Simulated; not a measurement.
Take HfC in the rock salt structure (space group Fm-3m, No. 225; a = 4.651 Å; relaxed with 0.1 eV smearing) as the base. Axes: x, y, z lie along the cube axes.

Structures relaxed with PBE (PAW; 420 eV plane waves; spin-orbit coupling left out).

Base:

Simulated powder pattern, Cu Kα1, λ = 1.54056 Å (kinematic, ideal powder, no thermal factors, no anomalous dispersion; the 10 strongest lines at most, above 2 %, up to 2θ = 90°):

```
2θ (°)  I/Imax (%)    hkl
------  ----------  -----
33.34          100  (111)
38.68           64  (200)
55.86           44  (220)
66.63           44  (311)
70.01           15  (222)
82.97          7.3  (400)
```

After one change:

Simulated powder pattern, Cu Kα1, λ = 1.54056 Å (kinematic, ideal powder, no thermal factors, no anomalous dispersion; the 10 strongest lines at most, above 2 %, up to 2θ = 90°):

```
2θ (°)  I/Imax (%)
------  ----------
33.26           34
33.46          100
38.77           86
55.86           30
56.12           29
66.58           15
66.82           30
66.93           15
70.30           15
83.18          9.8
```

Q: Which of these changes matches the shifts?
A) biaxial strain −0.83 %, plane normal [111], relaxed out of plane
B) biaxial strain −0.42 %, plane normal [111], relaxed out of plane
C) biaxial strain −1.67 %, plane normal [111], relaxed out of plane
D) biaxial strain +2.50 %, plane normal [111], relaxed out of plane

A: B, biaxial strain −0.42 %, plane normal [111], relaxed out of plane. Its volume per atom is 12.50 Å³ against 12.58 Å³, and its space group is R-3m (No. 166).

No phonon test of stability was made. The final runs are not spin-polarised.
